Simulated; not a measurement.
Consider HfO2 in the fluorite structure (space group Fm-3m, No. 225; a = 5.098 Å). Axes: x, y, z lie along the cube axes.

Computed with PBE, PAW, 420 eV (without spin-orbit coupling).

Strains are applied to the cell and any free atomic positions relax; under biaxial strain the out-of-plane vector relaxes too; under stress the whole cell relaxes.

One change was made to it. Results:

The energy grows by 1.2 meV/atom; the shortest interatomic distance shrinks by 1.2 pm, from 220.7 pm to 219.5 pm.

**Question.** Which change produced these results?
A. isotropic strain +4.12 %
B. biaxial strain +0.34 %, plane normal [001], relaxed out of plane
C. tensor shear ε_yz = −1.15 %
D. uniaxial stress, 2 GPa tension along x

**Answer.** C, tensor shear ε_yz = −1.15 %. For comparison, the shortest interatomic distance in the other runs: isotropic strain +4.12 % gives 229.8 pm; biaxial strain +0.34 %, plane normal [001], relaxed out of plane gives 221.1 pm; uniaxial stress, 2 GPa tension along x gives 220.9 pm.

Beyond what the load breaks, stability against distortions was not tested. This is not the structure that HfO2 has at room temperature and ambient pressure.
